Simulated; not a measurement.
**Effect of tensor shear ε_xy = +0.29 % on KCl**

Base system: KCl in the rock salt structure (space group Fm-3m, No. 225; a = 6.381 Å). Axes: x, y, z lie along the cube axes.

Perturbation: tensor shear ε_xy = +0.29 % (engineering shear γ = 0.0058), atoms relaxed at fixed cell.

Computed with DFT with PBE, PAW potentials and a 420 eV plane-wave cutoff, scalar-relativistic without spin-orbit coupling. Settings: 9×9×9 k-points, 0.05 eV Fermi–Dirac smearing.

| quantity | base | changed | shift |
|---|---|---|---|
| volume per atom | 32.48 Å³ | 32.48 Å³ | 0.00 Å³ |
| space group | Fm-3m (No. 225) | Immm (No. 71) | – |
| shortest interatomic distance | 3.191 Å | 3.191 Å | 0.000 Å |
| energy relative to the base (free energy F) | 0 meV/atom | 0.0 meV/atom | 0.0 meV/atom |
| pressure (mean of the normal stresses, compression positive) | 0.0 kbar | 0.0 kbar | 0.0 kbar |
| band gap | 5.05 eV | 5.04 eV | -0.01 eV |
| gap character | direct at Γ | direct at Γ | – |
| electron mass | 0.45 mₑ (at Γ) | 0.45 mₑ (at Γ) | – |
| valence-band top at Γ (three highest levels, from the VBM) | 0.00, 0.00, 0.00 eV | 0.00, -0.01, -0.01 eV | – |
| stress (xx, yy, zz, yz, xz, xy; compression positive) | – | (0.00, 0.00, 0.00, 0.00, 0.00, -0.04) GPa | – |

Final structure:

```
CELL_PARAMETERS angstrom
      0.00925     3.19072     3.19072
      3.19072     0.00925     3.19072
      3.19997     3.19997     0.00000
ATOMIC_POSITIONS crystal
  K  0.00000 0.00000 0.00000
  Cl 0.50000 0.50000 0.50000
```

The cells carry an imposed strain or load. Masses are band curvatures over ±0.01 Å⁻¹ around the edge. No phonon test of stability was made. Labels are those of the standard path for the cell's own space group.
